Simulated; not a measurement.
## Effective masses and thermopower of ZnSe under load (space group P6_3mc)

Input:

```yaml
crystal:
  lattice:
    - [3.88579, 0.00000, 0.00000]
    - [-1.94289, 3.36519, 0.00000]
    - [0.00000, 0.00000, 6.40086]
  atoms:
    - { symbol: Zn, position: [0.33333, 0.66667, 0.00093] }
    - { symbol: Zn, position: [0.66667, 0.33333, 0.50093] }
    - { symbol: Se, position: [0.33333, 0.66667, 0.37407] }
    - { symbol: Se, position: [0.66667, 0.33333, 0.87407] }
```

Computed with PBEsol with spin-orbit coupling, rigid bands (plane waves, PAW). Condition of this run: hydrostatic pressure 5 GPa (the target of the relaxation). How the cell was made: cell and atoms relaxed with PBEsol, then loaded as said.

```yaml
band_gap: 1.43 eV
electron conductivity mass (300 K, dilute): 0.122 (x), 0.122 (y), 0.106 (z) mₑ
hole conductivity mass (300 K, dilute): 0.55 (x), 0.55 (y), 1.23 (z) mₑ
effective density of states N_c (300 K): 9.4e17 cm⁻³
effective density of states N_v (300 K): 1.2e19 cm⁻³
density_of_states_mass_electrons: 0.112 mₑ
density_of_states_mass_holes: 0.62 mₑ
Seebeck coefficient, n-type 1e19 cm⁻³, 300 K: -73 μV/K
Seebeck coefficient, p-type 1e19 cm⁻³, 300 K: 265 μV/K
best p-type power factor at 300 K for τ = 10 fs (best axis; densities from 1e16 to 1e21 cm⁻³ tried, whether or not they can be reached): 5.2 μW/(cm·K²) at 1e20 cm⁻³
```

Rigid bands; masses and Seebeck coefficients take one relaxation time τ for all states and one kind of carrier; polarons and phonon drag are left out.

ZnSe under load (space group P6_3mc) is not the form stable at room temperature and pressure; it is a metastable, high-pressure, high- or low-temperature or hypothetical form.
